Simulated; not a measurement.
# Band gap of SnO (within 0.1 Å of P4/nmm, No. 129, 8 atoms in the cell; start mp-545820) at several levels of theory

No measured value is used here.

```csv
level (code),value (eV),cell (Å³/atom)
LDA,0.06,17.50
PBEsol+SOC,0.00,17.50
r²SCAN+SOC,0.09 (indirect),17.50
r²SCAN+rVV10,0.02,17.16
HSE06+SOC,0.32 (indirect),17.50
PBE0,…,17.50
r²SCAN0,…,17.50
```

Fill in the missing entries.


- PBE0, value (eV): 0.96
- r²SCAN0, value (eV): 1.08

Computed values are for a static lattice. Levels without +SOC have no spin–orbit coupling; where heavier elements are present it shifts gaps, mostly down, and can invert bands. A gap of zero means that the bands touch or overlap; how far they overlap is not shown.  r²SCAN+rVV10: the relaxation could not lower the start's symmetry, so the cell can be a saddle point above a distorted one. Values are at the PBE-D3(BJ) cell; r²SCAN+rVV10 at the level's own equilibrium cell. Gaps are read on the k mesh (10×10×4, hybrids 6×6×4), which can miss band edges between its points, so the smallest gaps here may in truth be closed. Cutoffs differ between the levels. The program's density-functional and Hartree–Fock values are scalar-relativistic unless marked +SOC, with PAW data made under PBE.

A start named mp-… is a Materials Project structure, which need not be a measured phase.
